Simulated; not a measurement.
Results of PBE0 (PAW) for cubic perovskite BaZrO3.

Numerical settings: plane-wave cutoff 460 eV, 6×6×6 k mesh, Fermi–Dirac smearing 0.01 eV, scalar-relativistic PAW data made under PBE.

Response to compression and expansion:

```csv
V (Å³/atom),P (GPa),direct gap at Γ (eV),smallest gap on the k mesh (eV)
13.988,9.62,5.803,5.603
14.356,4.54,5.769,5.537
14.805,-0.80,5.720,5.455
15.093,-3.80,5.684,5.402
15.461,-7.20,5.635,5.335
```

The fundamental gap (5.47 eV at the equilibrium volume, on the SCF mesh) lies elsewhere than Γ–Γ.

Measured, for comparison: band gap 5.3 eV (temperature not stated, not corrected to a static lattice, first of three measured values (5.3, 4.86, 4.8); as tabulated in Lindman et al. (2015), arXiv:1503.06612).

Note: the cell was held cubic at every volume, and distortions such as octahedral tilts were not tried.

Spin–orbit coupling is not included.

The program is a quantum-chemistry and plane-wave code.
